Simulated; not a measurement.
Start from Fe$_{2}$Si (space group P-3m1, No. 164; a = 3.883 Å, c = 4.776 Å; ferromagnetic; a cell from a computed database, its experimental status unchecked).

Computed with plane-wave PAW DFT at the PBEsol level (unnamed code 420 eV), no spin-orbit coupling, earlier PAW set.

For the base:

| Quantity | Value |
|---|---|
| Pressure | 0.0 GPa |
| Magnetic state | ferromagnetic |

Perturbation: an isotropic linear strain of −4.33 %, atoms relaxed at fixed cell.

Predict the new pressure, largest internal atomic displacement, magnetic state and energy relative to the base.

The pressure (mean of the normal stresses, compression positive) goes from zero to 46.2 GPa; the largest internal atomic displacement comes out as 0.017 Å; the magnetic state stays ferromagnetic; the energy rises by 165 meV/atom.

The magnetic state is the one reached from the starting moments; the real material's order can differ, and small cells can't hold many antiferromagnetic ones. Whether these cells are dynamically stable was not tested.
